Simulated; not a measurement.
Functionals compared on SiH2 on the (100) surface of germanium (2x1 monohydride; a constructed slab, bottom: dihydride, held), one in a cell of 66 Å², started at the site 'bridge H-H (span 4.1 Å)', in the program (plane waves, PAW). The structure was relaxed with PBE; the other rows are single points on it, each with its references at the same level. Cutoff 420 eV (500 eV for r2SCAN).

Slab: 47 atoms, 12.3 Å thick at the start with caps and adatoms under the adsorbate (thin: gaps and levels are the slab's own); k 3x3x1, smearing 0.01 eV, dipole-corrected; 24 atoms held, the rest relaxed; symmetry of the start imposed; no spin, no spin-orbit, no U, no dispersion correction. At the end it is bonded to 2 Ge. In PBE it is, or lies within 0.03 eV of, the lowest of the starts that converged, but it is a symmetry-held local state on a hydrogen-capped surface, not the ground state: SiH2 inserted into a Ge–H bond, leaving a SiH3 group on the surface, is expected to lie well below it. These notes are the PBE run's. Adsorption energies are against SiH4(g) − H2(g). A negative adsorption energy means that the adsorbate is more stable on the surface than in its reference.

```csv
functional,adsorption energy (eV),rough cost of the single point
PBE,2.01,–
RPBE,2.19,around 4 core-minutes (rough)
r2SCAN,2.27,roughly 8 core-minutes
```

The program is a first-principles code.
